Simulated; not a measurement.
**Carrier properties of strained zinc-blende BN (R3m under load)**

Given:

```yaml
crystal:
  lattice:
    - [-0.02580, 1.81035, 1.81035]
    - [1.81035, -0.02580, 1.81035]
    - [1.81035, 1.81035, -0.02580]
  atoms:
    - { symbol: B, position: [0.99986, 0.99986, 0.99986] }
    - { symbol: N, position: [0.25014, 0.25014, 0.25014] }
```

Calculation: r2SCAN, rigid bands (plane waves, PAW, scalar-relativistic). Condition of this run: biaxial stress in (111) of -18 GPa (compression positive) (the target of the relaxation). Cell: cell and atoms relaxed with PBEsol, then loaded as said.

- band gap = 4.89 eV
- electron conductivity mass (300 K, dilute) = 0.38 mₑ
- hole conductivity mass (300 K, dilute) = 0.65 mₑ
- effective density of states N_c (300 K) = 2.1e19 cm⁻³
- effective density of states N_v (300 K) = 2.4e19 cm⁻³
- density-of-states mass, electrons = 0.88 mₑ
- density-of-states mass, holes = 0.97 mₑ
- Seebeck coefficient, n-type 1e19 cm⁻³, 300 K = -283 μV/K
- best n-type power factor at 300 K for τ = 10 fs (along a Cartesian axis; densities from 1e16 to 1e21 cm⁻³ tried, whether or not they can be reached) = 9.1 μW/(cm·K²) at 1e20 cm⁻³
- Seebeck coefficient, p-type 1e19 cm⁻³, 300 K = 345 μV/K
- best p-type power factor at 300 K for τ = 10 fs (along a Cartesian axis; densities from 1e16 to 1e21 cm⁻³ tried, whether or not they can be reached) = 18.9 μW/(cm·K²) at 3e20 cm⁻³

Rigid bands; masses and Seebeck coefficients take one relaxation time τ for all states and one kind of carrier; polarons and phonon drag are left out. Conductivity masses, Seebeck coefficients and power factors are for the Cartesian axes, which are equivalent here; the principal axes lie along [111] and in (111), and the holes' conductivity differs strongly between them. Spin-orbit coupling is left out. Geometry: cell and atoms relaxed with PBEsol.
